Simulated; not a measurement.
An input for MoP (0 0 1) on wurtzite AlN (0 0 1) (film strained to the substrate, started from cuts of the bulks and a machine-learned relaxation; slabs Al6N6 and Mo3P3, which can lie off the formulas):

Input:
```yaml
crystal:
  lattice:
    - [3.1302544, 0.0, -0.108993072]
    - [1.5651268, 2.7108796, -0.089505783]
    - [-2.119910767, -0.583210592, 25.880794846]
  atoms:
    - { symbol: Al, position: [0.234387396, 0.167503966, 0.035492306] }
    - { symbol: Al, position: [0.617986099, 0.602526318, 0.135880415] }
    - { symbol: N, position: [0.268530989, 0.259984341, 0.114430731] }
    - { symbol: N, position: [0.669530784, 0.645006681, 0.210035003] }
    - { symbol: Al, position: [0.354920759, 0.320500305, 0.233824629] }
    - { symbol: Al, position: [0.763373656, 0.684131556, 0.330848946] }
    - { symbol: N, position: [0.411237689, 0.343388605, 0.307288916] }
    - { symbol: N, position: [0.8228494, 0.698477557, 0.404554957] }
    - { symbol: Al, position: [0.508340051, 0.372186884, 0.427874581] }
    - { symbol: Al, position: [0.922476539, 0.723693581, 0.524752079] }
    - { symbol: N, position: [0.570685406, 0.383697214, 0.501419829] }
    - { symbol: N, position: [0.983001901, 0.737295112, 0.597274966] }
    - { symbol: Mo, position: [0.318341302, 0.323237613, 0.701413013] }
    - { symbol: P, position: [0.484044687, 0.705219304, 0.633069934] }
    - { symbol: Mo, position: [0.41861606, 0.379576026, 0.830714557] }
    - { symbol: P, position: [0.703120594, 0.682784776, 0.766443612] }
    - { symbol: Mo, position: [0.516848161, 0.442535558, 0.959130725] }
    - { symbol: P, position: [0.80183518, 0.745786531, 0.895934068] }
basis:
  ecutwfc: 420
  ecutrho_ratio: 4
  xc_grid: 2
kpoints:
  mp_grid: { grid: [11, 11, 1] }
hamiltonian:
  xc: pbe
  dispersion: none
  pseudopotentials: { kind: paw }
scf:
  n_extra_bands: 21
  occupations: { method: fermi_dirac, width: 0.05 }
output:
  forces: true
  stress: true
  eigenstates:
    kpoints:
      - [0, 0, 0]
      - [0.5, 0, 0]
      - [0, 0.5, 0]
      - [0.5, 0.5, 0]
    e_range: [-3.5, 3.5]
    localisation: true
relax:
  f_tol: 0.04
  max_steps: 70
  cell: { fix: [a, b, gamma], stress_tol: 0.3 }
```

Method: PBE (plane waves to 420 eV, PAW). Scalar-relativistic, without spin–orbit coupling; the runs are not spin-polarised. Its k-point mesh 11×11×1, Fermi–Dirac width 0.05 eV.

Q: Write the closing report of this run, without the band table and long remarks, to eight decimals at most.

A: 
```
SCF converged after 9 iterations
Free energy (F): -22680.350456 eV
Harris-Foulkes:  -22680.350456 eV  (|F-HF|=2.02e-9)
Internal energy: -22680.325527 eV  (E = F + TS)
E sigma→0 (E₀):  -22680.337991 eV
Entropy (-TS):   -0.024928 eV (-1.385 meV/atom)
Fermi energy:    11.617426 eV
--- Per-component energies (eV) ---
  E_band       = -265.372201
  E_kinetic    = 2492.713773
  E_local      = -15884.174957  (includes V_loc(G=0)·N_el)
  E_nonlocal   = 860.302414
  E_hartree    = 7188.984736
  E_xc         = -1347.317484
  E_vxc        = -1519.264309  (∫ρ·V_xc dr)
  E_paw        = -14881.694734  (= ΣΔE_a)
  E_vpaw       = -592.925010  (= ΣTr[D̂ρ^β])
  E_aug_tail   = 0.000721  (compensation charges beyond the density's cutoff)
  E_ewald      = -1109.139997
  E_smearing   = -0.024928  (= −TS)
  E_closure    = 0.000000  (closes the sum)
  Σ components = -22680.350456   (vs F -22680.350456, Δ=0.00e0)
--- Forces (eV/Å), atoms counted from 1 ---
  atom   1  Al     0.00125589    -0.00098692     0.00769317
  atom   2  Al     0.00061176     0.00087304     0.00518730
  atom   3  N     -0.00088972    -0.00145654    -0.00937738
  atom   4  N     -0.00037279    -0.00053025    -0.00825687
  atom   5  Al     0.00110889     0.00028121     0.01054422
  atom   6  Al     0.00117860     0.00044086     0.01414970
  atom   7  N     -0.00030217    -0.00007086    -0.01353061
  atom   8  N      0.00013092     0.00011290    -0.01354373
  atom   9  Al     0.00073575     0.00015885     0.01415554
  atom  10  Al     0.00240940     0.00761488     0.02794071
  atom  11  N      0.00083551     0.00328875    -0.01767854
  atom  12  N      0.00469294    -0.01292283     0.02237440
  atom  13  Mo     0.00708751     0.02220022    -0.03888023
  atom  14  P     -0.01015043    -0.00606278     0.00205821
  atom  15  Mo     0.00279474    -0.00601398    -0.00856031
  atom  16  P     -0.01129720    -0.00585017     0.00467794
  atom  17  Mo    -0.00205815     0.00123100    -0.00513343
  atom  18  P      0.00222710    -0.00230912     0.00620309
  max |Σ_I F_I| component: 2.32e-5 eV/Å
--- Stress (GPa, compression-positive) ---
       -4.373561      -1.710396       0.169292
       -1.710401       0.695535      -0.056063
        0.169288      -0.056040      -0.109022
  P = ⅓ Tr σ = -1.2623 GPa (-12.623 kbar)
--- Relaxed structure (8 steps of the walk, 8 accepted, 1 SCFs on fresh bases) ---
  F+E_penalty+E_count = -22680.35045551 eV   max|allowed force component| = 3.888e-2 eV/Å   (the final SCF, on the basis selected at the relaxed cell)
  cell:  # Å, volume = 220.5210 Å³
    - [3.13134145, 0.00076776, -0.07121947]
    - [1.56451544, 2.71044781, -0.11074972]
    - [-1.80245850, -0.96302730, 26.05372035]
  atoms:
    - { symbol: Al, position: [0.27515023, 0.15775958, 0.03788626] }
    - { symbol: Al, position: [0.65189175, 0.55149834, 0.13459597] }
    - { symbol: N, position: [0.30815592, 0.20395538, 0.11150683] }
    - { symbol: N, position: [0.68466039, 0.59720629, 0.20788921] }
    - { symbol: Al, position: [0.36200604, 0.27866671, 0.23147849] }
    - { symbol: Al, position: [0.73888139, 0.67233293, 0.32832905] }
    - { symbol: N, position: [0.39491924, 0.32444845, 0.30473936] }
    - { symbol: N, position: [0.77187432, 0.71798058, 0.40158920] }
    - { symbol: Al, position: [0.44929362, 0.39943004, 0.42519754] }
    - { symbol: Al, position: [0.82692409, 0.78957886, 0.52168989] }
    - { symbol: N, position: [0.48292389, 0.44363988, 0.49847720] }
    - { symbol: N, position: [0.86804477, 0.79680922, 0.59419843] }
    - { symbol: Mo, position: [0.44610801, 0.29505233, 0.70867100] }
    - { symbol: P, position: [0.30960521, 0.78216416, 0.63565866] }
    - { symbol: Mo, position: [0.51887789, 0.36428727, 0.83543327] }
    - { symbol: P, position: [0.82504381, 0.66009746, 0.77141402] }
    - { symbol: Mo, position: [0.57481117, 0.44340936, 0.96132481] }
    - { symbol: P, position: [0.88095492, 0.73921509, 0.90030407] }
```

Cost: around 9 core-minutes (rough).
